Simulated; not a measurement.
Antifluorite Rb2S was calculated with HSE06 (PAW).

Run with plane-wave cutoff 460 eV, 6×6×6 k mesh, Fermi–Dirac smearing 0.01 eV, scalar-relativistic PAW data made under PBE.

Pressure at four volumes; x = ln(V/39.260 Å³). One pressure is withheld.

| V (Å³/atom) | x | P (GPa) |
|---|---|---|
| 37.315 | -0.0508 | 0.972 |
| 39.260 | 0.0000 | 0.007 |
| 40.260 | 0.0252 | -0.396 |
| 41.242 | 0.0493 | ? |

Task: Pass a parabola P(x) through the three rows shown, estimate the bulk modulus and its pressure derivative near zero pressure, and predict the withheld pressure.

Result: Slopes between the rows: (0.007 − (0.972))/(0.0000 − (-0.0508)) = -19.00 and (-0.396 − (0.007))/(0.0252 − (0.0000)) = -15.99 GPa. Their difference over the span 0.0760 is c = 3.01/0.0760 = 39.6 GPa, so P(x) = 0.972 + (-19.00)(x − (-0.0508)) + 39.6 (x − (-0.0508))(x − (0.0000)). At the middle row B = −dP/dx = −[-19.00 + 39.6 × 0.0508] = 17.0 GPa, and B′ = dB/dP = 2c/B = 4.7. At x = 0.0493 the parabola gives -0.734 GPa; the run gives -0.742 GPa. The Birch–Murnaghan fit to the energies at all volumes has B0 = 16.9 GPa and B′ = 4.5.

Note: the volume lies 5 % above that of the published cell.

The program is a code for electronic structure.
